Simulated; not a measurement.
Given:

```
CELL_PARAMETERS angstrom
      6.08249     0.00000     0.00000
      0.00000     5.99238     0.00000
      0.00000     0.00000     5.99238
ATOMIC_POSITIONS crystal
  Cs 0.00000 0.00000 0.00000
  Pb 0.50000 0.50000 0.50000
  Br 0.00000 0.50000 0.50000
  Br 0.50000 0.50000 0.00000
  Br 0.50000 0.00000 0.50000
```

No spin polarisation.

Computed with PBE, no spin-orbit coupling. Settings: 6×6×6 k-points, 0.05 eV Fermi–Dirac smearing.

**Question.** Predict the band gap, hole mass and gap character.

**Answer.** 
```json
{
  "band_gap": "1.75 eV",
  "hole_mass": "0.20 mₑ along x, 0.17 mₑ across (at R)",
  "gap_character": "direct at A"
}
```

Spin-orbit coupling, missing from the scalar runs, can matter with Pb. Load acts through the strain it causes; cell and atoms are relaxed under it. Masses are band curvatures over ±0.01 Å⁻¹ around the edge. Stability under load was not tested beyond the relaxation. The cell was made from CsPbBr3 in the cubic perovskite structure (space group Pm-3m, No. 221) by this change: uniaxial stress, 0.5 GPa tension along x. Many cubic perovskites are stable only at high temperature; tilts and polar distortions were not tested. This is not the structure that CsPbBr3 has at room temperature and ambient pressure.
